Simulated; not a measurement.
NH2 on monolayer 1H MoS2, one in a 3x3 cell, started at the site 'bridge S-S (span 3.2 Å)'

Host crystal: monolayer 1H MoS2, with a band gap (PBE, scalar-relativistic without spin-orbit coupling).

Computed with PBE (plane waves to 420 eV, PAW).

Slab: 30 atoms; k 2x2x1, smearing 0.01 eV, dipole-corrected; 1 atoms held, the rest relaxed; no symmetry held; spin-polarised, ending with about 1.0 μB a cell; orders that need a larger cell were not tried, no spin-orbit, no U, no dispersion correction. At the end it is bonded to S. In PBE it is, or lies within 0.03 eV of, the lowest of the starts that converged.

| Item | Value |
|---|---|
| adsorption energy against NH3(g) − ½ H2(g) | 2.54 eV |
| change of the step from the bottom to the top vacuum level, against the clean slab | -0.56 eV |
| energy released by relaxation | 4.03 eV |
| height of the binding atom over the mean of the host atoms within 0.3 Å of the top one | 178.7 pm |
| magnetic moment of the cell | 1.00 μB |
| nearest host atoms of the binding atom | S at 1.87 Å, S at 3.18 Å, S at 3.19 Å |
| largest move of a host atom | 0.06 Å |
| note | in the relaxation the adsorbate left its starting site by 1.0 Å |
| cost | very roughly 27 core-minutes |

A negative adsorption energy means that the adsorbate is more stable on the surface than in its reference.
